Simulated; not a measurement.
## rock-salt TiC (1 1 0) on tetragonal HfO2 (1 0 0), half a monolayer of O at both interfaces (film strained to the substrate, started from cuts of the bulks and a machine-learned relaxation)

A periodic stack without vacuum, rock-salt TiC (1 1 0) on tetragonal HfO2 (1 0 0), half a monolayer of O at both interfaces (film strained to the substrate, started from cuts of the bulks and a machine-learned relaxation): substrate slab Hf16O32, film C18Ti18O6, surface cells [[0, -1], [2, 0]] and [[1, -1], [1, 2]], film strained by -3.9 and -0.8 %, outermost planes HfO/HfO and CTi/CTi as cut, which need not be the usual terminations and can put a slab off its formula.

The start was prepared with a machine-learned potential, and the result is one local minimum, with the in-plane cell held and forces under 0.04 eV/Å; the film can end far from its bulk form.

Calculation: PBE (plane waves to 420 eV, PAW). No spin–orbit coupling; the runs are not spin-polarised; PBE gaps are too small against experiment. Its k-point mesh 5×4×1, Fermi–Dirac width 0.05 eV.

* **interface area**: 37.9 Å²
* **period**: 27.69 Å
* **gaps between the outermost planes at the two interfaces**: 1.84 and 2.08 Å
* **Hf–Ti contacts across the interfaces within 1.22 times the sum of covalent radii**: 6, mean 3.86 Å
* **Hf–O contacts across the interfaces within 1.22 times the sum of covalent radii**: 3, mean 2.35 Å

```xyz
90
Lattice="5.2565 0.0017 -0.2830 -0.0014 7.2090 0.0243 -1.8896 0.9852 27.8342" Properties=species:S:1:pos:R:3 pbc="T T T"
Hf     2.6552     1.7943     0.9437
Hf     2.6590     5.3974     1.1148
Hf     0.0301     7.2046     2.4086
Hf     0.0457     3.5829     2.3706
O      3.7276     7.1909     0.7305
O      3.7532     3.6146     0.6518
O      1.2888     7.1253     0.8290
O      1.2804     3.6505     0.7399
O      4.2159     1.8041     2.3244
O      4.2284     5.3816     2.4222
O      1.5112     1.8051     2.6531
O      1.5112     5.3538     2.7564
Hf     2.0312     1.7801     4.7593
Hf     2.0484     5.3798     4.8053
Hf    -0.6275     7.1867     6.2256
Hf    -0.6251     3.5667     6.2140
O      3.0496     7.1852     4.5306
O      3.0484     3.5804     4.5338
O      0.5122     7.2130     4.5122
O      0.5082     3.5481     4.5026
O      3.6065     1.7708     6.1801
O      3.6219     5.3795     6.1993
O      0.8936     1.7683     6.4666
O      0.8895     5.3782     6.4746
Hf     1.4554     1.7664     8.5352
Hf     1.4448     5.3702     8.5536
Hf    -1.2182     7.1606     9.9959
Hf    -1.2148     3.5710     9.9836
O      2.4653     7.1776     8.2986
O      2.4649     3.5657     8.2845
O     -0.0743     7.1729     8.2978
O     -0.0673     3.5681     8.2855
O      3.0269     1.7610     9.9626
O      3.0276     5.3667     9.9401
O      0.3056     1.7540    10.2404
O      0.3147     5.3692    10.2579
Hf     0.8179     1.7349    12.3160
Hf     0.7798     5.3412    12.4048
Hf    -1.8099     7.1316    13.7641
Hf    -1.8390     3.5338    13.7527
O      1.8708     7.1041    12.1032
O      1.8664     3.5690    12.1161
O     -0.6743     7.1160    12.0807
O     -0.6927     3.6294    12.0356
O      2.3561     1.6927    13.7017
O      2.3333     5.3544    13.8874
O     -0.4410     1.8263    13.8747
O     -0.4381     5.3179    14.0671
C      0.2535     2.8398    17.2889
C      3.5781     5.2860    17.2405
C      1.6595     7.8624    16.8935
C      2.8628     2.8451    18.5618
C      1.0770     5.2924    18.6439
C     -0.6973     7.6653    18.7733
C      2.0530     7.6568    20.2258
C      0.3101     2.8510    20.3197
C      3.7984     5.2476    20.1530
C     -0.4790     7.6430    21.8957
C      2.9985     2.8483    21.7021
C      1.2619     5.2439    21.8184
C      4.0107     5.2290    23.3014
C      2.2315     7.6302    23.3405
C      0.4563     2.8333    23.4601
C      1.5338     5.0955    25.0934
C     -0.3271     7.6271    24.8243
C      3.1408     2.8415    24.7369
Ti     1.0867     1.6822    18.7310
Ti    -0.6157     4.0610    18.8131
Ti     2.8345     6.4037    18.7132
Ti     1.9995     3.9827    17.1033
Ti    -0.2016     6.4717    17.1840
Ti     3.8207     1.8296    16.7579
Ti     3.0065     6.4363    21.7438
Ti     1.2663     1.6555    21.8235
Ti    -0.4861     4.0437    21.9154
Ti     3.8019     1.6479    20.0877
Ti     2.0567     4.0381    20.2325
Ti     0.3013     6.4625    20.3047
Ti    -0.3633     3.7504    25.1176
Ti     3.2769     6.6114    24.7967
Ti     1.4614     1.5615    25.1740
Ti     0.4366     6.4816    23.3510
Ti     3.9662     1.6486    23.1702
Ti     2.2419     4.0128    23.3532
O      2.9268     3.1198    15.7164
O      1.4544     7.3341    15.8548
O     -1.1423     0.3393    15.9352
O      0.5615     2.6866    26.4186
O      0.8880     5.2449    26.0984
O      2.3852     7.4949    26.1265
```
